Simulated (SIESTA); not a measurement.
Checking a run of SIESTA on a (110) slab of InP (cut from a parent of space group no. 216; 16 atoms in the cell). The aim is a self-consistent single point with DFT, GGA PBE, numerical atomic orbitals DZP, PseudoDojo PBE standard norm-conserving potentials (rewritten from UPF to PSML).

Cell that was meant: a = 5.7794 Å, b = 8.1733 Å, c = 16.2621 Å, α = 90.00°, β = 90.00°, γ = 90.00°.

Part of the input:

```
%block LatticeVectors
     1.000000000    0.000000000    0.000000000
     0.000000000    1.414213504    0.000000000
     0.000000000    0.000000000    1.775643292
%endblock LatticeVectors
AtomicCoordinatesFormat      Bohr
%block AtomicCoordinatesAndAtomicSpecies
     0.000000000    9.653279695    7.724065068  1
     5.460719850    5.791967817    3.779458924  1
     5.460719850   13.514591573    3.779458924  1
     0.000000000    1.930655939    7.724065068  1
     0.000000000    1.930655939   15.613122217  1
     5.460719850   13.514591573   11.668690605  1
     5.460719850    5.791967817   11.668690605  1
     0.000000000    9.653279695   15.613122217  1
     2.730359925    9.653279695    3.779458924  2
     8.191079776   13.514591573    7.724065068  2
     8.191079776    5.791967817    7.724065068  2
     2.730359925    1.930655939    3.779458924  2
     2.730359925    1.930655939   11.668690605  2
     8.191079776    5.791967817   15.613122217  2
     8.191079776   13.514591573   15.613122217  2
     2.730359925    9.653279695   11.668690605  2
%endblock AtomicCoordinatesAndAtomicSpecies

XC.functional                GGA
```

Log, with long lists cut:

```
reinit: Reading from file input.fdf

reinit: System Name: InP
reinit: System Label: InP

   [... lines left out ...]
        0.000000    8.173273    0.000000
        0.000000    0.000000   10.262112

outcell: Cell vector modules (Ang)   :    5.779377    8.173273   10.262112
outcell: Cell angles (23,13,12) (deg):     90.0000     90.0000     90.0000
outcell: Cell volume (Ang**3)        :    484.7455
new_DM -- step:     1
Initializing Density Matrix...

Attempting to read DM from file... Failed...
DM filled with atomic data:

InitMesh: MESH = 64 x 90 x 108 = 622080
InitMesh: Mesh cutoff (required, used) =   300.000   306.109 Ry

stepf: Fermi-Dirac step function
        iscf     Eharris(eV)        E_KS(eV)     FreeEng(eV)     dDmax    Ef(eV) dHmax(eV)
   scf:    1   -15934.107730   -15958.968453   -15958.975135  1.700155 -4.909579  4.698323
   scf:    2   -15968.254951   -15964.154575   -15964.175344  0.074504 -4.725685  2.583872
   scf:    3   -15966.910469   -15965.953132   -15965.998360  0.064631 -4.557798  0.910253
   scf:    4   -15966.091823   -15966.032364   -15966.080560  0.020091 -4.562005  0.408166
   scf:    5   -15966.064707   -15966.051319   -15966.100047  0.015477 -4.583084  0.153737
   [... lines left out ...]
   scf:   10   -15966.055019   -15966.055016   -15966.104191  0.000059 -4.600024  0.000445
   scf:   11   -15966.055029   -15966.055022   -15966.104191  0.000035 -4.599965  0.000306
   scf:   12   -15966.055032   -15966.055027   -15966.104191  0.000024 -4.599928  0.000205
   scf:   13   -15966.055033   -15966.055030   -15966.104191  0.000018 -4.599904  0.000140
   scf:   14   -15966.055035   -15966.055033   -15966.104191  0.000011 -4.599891  0.000092
   scf:   15   -15966.055036   -15966.055034   -15966.104191  0.000007 -4.599883  0.000063
SCF Convergence by DM+H criterion
max |DM_out - DM_in|         :     0.0000068879
max |H_out - H_in|      (eV) :     0.0000633187
SCF cycle converged after 15 iterations

Using DM_out to compute the final energy and forces

siesta: E_KS(eV) =           -15966.0550

siesta: E_KS - E_eggbox =    -15966.0550

siesta: Atomic forces (eV/Ang):
     1    0.340469    0.000095    0.011202
     2   -0.462939   -0.000128    0.469252
     3   -0.462939   -0.000128    0.469252
     4    0.340469    0.000095    0.011202
     5   -0.463211    0.000128   -0.468879
     6    0.340300   -0.000094   -0.011587
     7    0.340300   -0.000094   -0.011587
     8   -0.463211    0.000128   -0.468879
     9   -0.130885    0.000904   -1.487883
    10    0.253067   -0.000815   -0.425441
   [... lines left out ...]
siesta: FreeEng =    -15966.104191
   [... lines left out ...]
siesta:    -0.000000   -0.026448   -0.000005
siesta:    -0.000001   -0.000005   -0.017853

siesta: Cell volume =        484.745494 Ang**3

siesta: Pressure (static):
siesta:                Solid            Molecule  Units
siesta:           0.00020062          0.00008685  Ry/Bohr**3
siesta:           0.01842024          0.00797423  eV/Ang**3
siesta:          29.51248315         12.77612276  kBar
```

Task: Is anything amiss in this input, and did it matter?

Result: The run is not sound. The fault is too little vacuum between periodic images. Layers that are a few Å apart interact, so the cell no longer models an isolated surface or sheet. To fix it, widen the vacuum. The run converged in 15 iterations without an error; against the sound input the free energy falls by 24.8 meV/atom, the largest force goes from 1.313 to 1.494 eV/Å and the gap on the mesh goes from 0.687 to 0.440 eV.

The sound input it was made from differs as follows (other fixes are possible):
```diff
-     0.000000000    0.000000000    1.775643292
+     0.000000000    0.000000000    2.813815399
-     0.000000000    9.653279695    7.724065068  1
-     5.460719850    5.791967817    3.779458924  1
-     5.460719850   13.514591573    3.779458924  1
-     0.000000000    1.930655939    7.724065068  1
-     0.000000000    1.930655939   15.613122217  1
-     5.460719850   13.514591573   11.668690605  1
-     5.460719850    5.791967817   11.668690605  1
-     0.000000000    9.653279695   15.613122217  1
-     2.730359925    9.653279695    3.779458924  2
-     8.191079776   13.514591573    7.724065068  2
-     8.191079776    5.791967817    7.724065068  2
-     2.730359925    1.930655939    3.779458924  2
-     2.730359925    1.930655939   11.668690605  2
-     8.191079776    5.791967817   15.613122217  2
-     8.191079776   13.514591573   15.613122217  2
-     2.730359925    9.653279695   11.668690605  2
+     0.000000000    9.653279695   13.393239660  1
+     5.460719850    5.791967817    9.448619384  1
+     5.460719850   13.514591573    9.448619384  1
+     0.000000000    1.930655939   13.393239660  1
+     0.000000000    1.930655939   21.282295828  1
+     5.460719850   13.514591573   17.337859937  1
+     5.460719850    5.791967817   17.337859937  1
+     0.000000000    9.653279695   21.282295828  1
+     2.730359925    9.653279695    9.448619384  2
+     8.191079776   13.514591573   13.393239660  2
+     8.191079776    5.791967817   13.393239660  2
+     2.730359925    1.930655939    9.448619384  2
+     2.730359925    1.930655939   17.337859937  2
+     8.191079776    5.791967817   21.282295828  2
+     8.191079776   13.514591573   21.282295828  2
+     2.730359925    9.653279695   17.337859937  2
```

With that input, the run converged in 15 iterations: free energy E − TS -15965.7075 eV; top of the valence band (on the code's own zero) -4.76 eV; gap on the k-point mesh 0.69 eV; pressure averaged over the cell with its vacuum 1.92 GPa; largest force (vector length) 1.313 eV/Å (DFT, GGA PBE, numerical atomic orbitals DZP, PseudoDojo PBE standard norm-conserving potentials (rewritten from UPF to PSML)).

On the sound input: the starting cell comes from a database of computed structures (which also holds hypothetical and non-ambient phases and stackings), without a prior relaxation at this level. The slab is cut from that crystal, and its faces are unrelaxed. Its lattice was rescaled in the plane by a random factor within 2.5 % of one. Spin polarisation is off, though cut faces can carry moments; a gap of a slab can lie between surface states. Values carry the incompleteness of an atom-centred basis. Forces in this geometry exceed 1 eV/Å.
